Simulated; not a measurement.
**Hf, alloy series**

The reference is Hf in the hcp (Mg type) structure (space group P6_3/mmc, No. 194).

```
Hf
1.0
    3.19791     0.00000     0.00000
   -1.59896     2.76947     0.00000
    0.00000     0.00000     5.04735
Hf
2
Direct
  0.33333   0.66667   0.75000
  0.66667   0.33333   0.25000
```

The other end (x = 1) is Lu in the hcp (Mg type) structure (space group P6_3/mmc, No. 194): 28.99 Å³/atom, gap zero.

Lu replaces a fraction x of Hf; each row is one arrangement (x, atoms in the cell, starting space group or random), fully relaxed.

Method: r2SCAN, no SOC.

Notes on the quantities. deviation of the volume from the linear: Vegard-type) interpolation.

```json
[
 {"change": "base", "deviation of the volume from the linear": "–", "shortest interatomic distance": "3.127 Å", "density": "13.26 g/cm³"},
 {"change": "x(Lu) = 0.5, 4 atoms, Pmma", "deviation of the volume from the linear": "-2.5 %", "shortest interatomic distance": "3.118 Å", "density": "11.72 g/cm³"},
 {"change": "x(Lu) = 0.625, 8 atoms, Pmm2", "deviation of the volume from the linear": "-2.0 %", "shortest interatomic distance": "3.115 Å", "density": "11.27 g/cm³"},
 {"change": "x(Lu) = 0.625, 8 atoms, P3m1", "deviation of the volume from the linear": "-1.7 %", "shortest interatomic distance": "3.082 Å", "density": "11.23 g/cm³"}
]
```

Each cell is one ordered arrangement of few atoms, which overstates ordering effects compared with a random alloy. No phonon test of stability was made. The final runs are not spin-polarised. An odd electron count without spin: Lu5Hf3. LuHf and Lu5Hf3 have a high density of states at the Fermi level and may be magnetic at this level.
